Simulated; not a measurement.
Subject: the formation energy of the neutral Si_i in Si (diamond, Fd-3m). Reaction: 65 Si (diamond) → cell A.

Cell A: a supercell of 64 sites of Si (diamond, Fd-3m) with Si off the lattice sites (6 Si at 2.41–2.43 Å); spin state with PBE: run without spin, k-point mesh 2×2×2.
```xyz
65
Lattice="10.9394 0.0000 0.0000 0.0000 10.9394 0.0000 0.0000 0.0000 10.9394" Properties=species:S:1:pos:R:3 pbc="T T T"
Si     1.3682     4.0932     1.3681
Si    -0.0011    -0.0011     2.7303
Si     1.3682     1.3682     4.0931
Si    -0.0011     2.7304    -0.0012
Si     4.1129     4.1129     4.1128
Si     2.7304    -0.0011    -0.0012
Si     4.0932     1.3682     1.3681
Si     2.7441     2.7441     2.7440
Si     1.3617     4.1012     6.8357
Si    -0.0193    -0.0193     8.2097
Si     1.3482     1.3482     9.5691
Si     0.0162     2.7168     5.4755
Si     4.0209     4.0209     9.6385
Si     2.7168     0.0162     5.4755
Si     4.1012     1.3617     6.8357
Si     2.7048     2.7048     8.1899
Si     1.3482     9.5692     1.3481
Si     0.0162     5.4756     2.7167
Si     1.3617     6.8358     4.1011
Si    -0.0193     8.2098    -0.0195
Si     4.0210     9.6386     4.0208
Si     2.7168     5.4756     0.0161
Si     4.1012     6.8358     1.3616
Si     2.7048     8.1900     2.7047
Si     1.3672     9.5819     6.8411
Si     0.0190     5.4695     8.2160
Si     1.3672     6.8412     9.5818
Si     0.0190     8.2161     5.4694
Si     4.1139     9.5835     9.5834
Si     2.7173     5.4579     5.4578
Si     4.0473     6.8278     6.8277
Si     2.7270     8.2296     8.2295
Si     6.8358     4.1012     1.3616
Si     5.4756     0.0162     2.7167
Si     6.8358     1.3617     4.1011
Si     5.4756     2.7168     0.0161
Si     9.6386     4.0210     4.0208
Si     8.2098    -0.0193    -0.0195
Si     9.5692     1.3482     1.3481
Si     8.1900     2.7048     2.7047
Si     6.8278     4.0473     6.8277
Si     5.4695     0.0190     8.2160
Si     6.8412     1.3672     9.5818
Si     5.4579     2.7173     5.4578
Si     9.5835     4.1139     9.5834
Si     8.2161     0.0190     5.4694
Si     9.5819     1.3672     6.8411
Si     8.2296     2.7270     8.2295
Si     6.8412     9.5819     1.3670
Si     5.4579     5.4579     2.7171
Si     6.8278     6.8278     4.0471
Si     5.4695     8.2161     0.0189
Si     9.5836     9.5836     4.1138
Si     8.2161     5.4695     0.0189
Si     9.5819     6.8412     1.3670
Si     8.2296     8.2296     2.7269
Si     6.8288     9.6206     6.8287
Si     5.4124     5.4124     8.3654
Si     6.8288     6.8288     9.6205
Si     5.4124     8.3655     5.4123
Si     9.5310     9.5310     9.5309
Si     8.3655     5.4124     5.4123
Si     9.6206     6.8288     6.8287
Si     8.1465     8.1465     8.1464
Si     6.3985     6.3985     6.3984
```

Reference: Si (diamond, Fd-3m), 64 atoms in the cell, the relaxed perfect crystal repeated, atoms not moved again, k-point mesh 2×2×2 on the run's own vectors.

Computed with an electronic-structure code (plane waves, PAW), its PAW set soft_1, cutoff 420 eV. The structures are at rest with PBE, within the held lattices; other levels are single points on them. Neutral cells; Fermi-Dirac smearing of at most 0.05 eV in the solids, energies taken to zero width. The lattices are those relaxed with PBE, so at other levels the solids can be strained, which adds to the spread. Larger cells are relaxed from a start prepared with the learned potential CHGNet till forces fall under 0.03 eV/Å, which some starts already meet. A dispersion term (D3(BJ), or D4 for r2SCAN) was computed beside these levels and is taken off wherever the name lacks it. Space groups of crystals are read within 0.01 Å. No zero-point or thermal terms. The structures are the rest points that the relaxations reached, not proven lowest. Values are for these cell sizes. Mesh and cell size may move defect energies by 0.1 eV or more. Cell A has symmetry R3m within 0.02 Å and got no random move, so less symmetric positions, which may lie lower, weren't tried.

Question: Estimate the value that HSE06 returns for this input.

Answer: 4.19 eV, for 65 Si (diamond) → cell A.

Question: List the value at the remaining levels and say how far they part.

Answer: 
| Level | value (eV) | less HSE06 |
|---|---|---|
| PBE | 3.54 | -0.65 |

The levels shown span 0.65 eV, from PBE (3.54) to HSE06 (4.19).

The program is a first-principles code.
